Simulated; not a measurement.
Amorphous cells of Al, O, Ti: the gap between the highest filled and lowest empty level at the zone centre, by PBE and by a single point of HSE06 on the same geometry (PBE, scalar-relativistic without spin-orbit coupling (plane waves to 420 eV, PAW); exact exchange cut at the cells' faces). The networks come from melt-quench runs on the CHGNet potential at compositions and starting densities chosen by hand, with anions pushed apart in the CHGNet dynamics, and DFT then relaxed them. The cells are small and were quenched far faster than real films, so single cells scatter. Defect or tail levels can set these gaps. The rows are the first to finish with both values and no moments.

```tsv
cell	PBE gap x (eV)	HSE06 gap y (eV)
A (Ti20O43Al2, 3.65 g/cm3)	2.41	3.91
B (Al28O44Ti, 3.12 g/cm3)	2.44	4.12
C (Ti10Al12O38, 3.29 g/cm3)	2.49	4.09
D (Ti10Al12O38, 3.18 g/cm3)	2.54	4.17
E (Al28O44Ti, 3.09 g/cm3)	2.58	4.29
F (Ti20O43Al2, 3.56 g/cm3)	2.58	withheld
G (Ti20O43Al2, 3.56 g/cm3)	2.69	4.21
H (Al28O44Ti, 3.10 g/cm3)	3.38	5.08
```

Task: Fit a straight line through the 7 full rows and predict the withheld value for F (Ti20O43Al2, 3.56 g/cm3).

Result: Means: x = 2.647, y = 4.267. Slope = Σ(Δx Δy) / Σ(Δx²) = 0.7451 / 0.6787 = 1.1; the r.m.s. residual is 0.072. Prediction: 4.267 + 1.1 × (2.58 − 2.647) = 4.19. The run gave 4.09, 0.10 below the line.
